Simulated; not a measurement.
Start from HgSe in the zinc blende structure (space group F-43m, No. 216; a = 6.1328 Å). Axes: x, y, z lie along the cube axes.

Calculations: PBEsol, without spin-orbit coupling.

Modification: a pure shear with ε_xy = ε_yx = 0.0143, atoms relaxed at fixed cell.

Question: What is the valley order under this shear, and how does the energy change relative to the base?

Answer: The valley order (the lowest conduction-band minima on the path, energy above the VBM, named in the base's zone) comes out as Γ 0.02 eV; L along [1-1-1] 0.90 eV; L along [111] 1.12 eV; the energy rises by 1.6 meV/atom. The base has no gap at this level: its filled and empty bands touch at Γ, and the shear splits them.

Spin-orbit coupling, missing from the scalar runs, can matter with Hg. The sheared cell carries an imposed strain. Stability against distortions was not tested. The final runs are not spin-polarised.
